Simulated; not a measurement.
Base system: SiC in the zinc blende structure (space group F-43m, No. 216; a = 4.356 Å). Axes: x, y, z lie along the cube axes.

Structures relaxed with plane-wave PAW DFT at the r2SCAN level (unnamed code 500 eV), no spin-orbit coupling.

Base:

Simulated powder pattern, Cu Kα1, λ = 1.54056 Å (kinematic, ideal powder, no thermal factors, no anomalous dispersion; the 10 strongest lines at most, above 2 %, up to 2θ = 90°):

| 2θ (°) | I/Imax (%) | hkl |
|---|---|---|
| 35.67 | 100 | (111) |
| 41.42 | 18 | (200) |
| 60.02 | 46 | (220) |
| 71.81 | 35 | (311) |
| 75.54 | 5.0 | (222) |

It is then changed as follows: uniaxial strain ε_yy = +4.81 %, all other strain components held at zero, atoms relaxed at fixed cell.

Task: Where do the lines fall after the change?

Result: 
Simulated powder pattern, Cu Kα1, λ = 1.54056 Å (kinematic, ideal powder, no thermal factors, no anomalous dispersion; the 10 strongest lines at most, above 2 %, up to 2θ = 90°):

```tsv
2θ (°)	d (Å)	I/Imax (%)	hkl
35.11	2.554	100	(111)
39.44	2.283	6.5	(002)
41.42	2.178	11	(200)
58.52	1.576	32	(202)
60.02	1.540	15	(220)
68.74	1.364	13	(113)
71.47	1.319	23	(311)
74.21	1.277	5.0	(222)
84.88	1.141	2.7	(004)
```

The indices after the change refer to the base's conventional cell with its axes reordered: the third index runs along y, the stretched axis, and the first two along x and z. One index is shown for lines that coincide. The space group is now I-4m2 (No. 119).

No phonon test of stability was made.
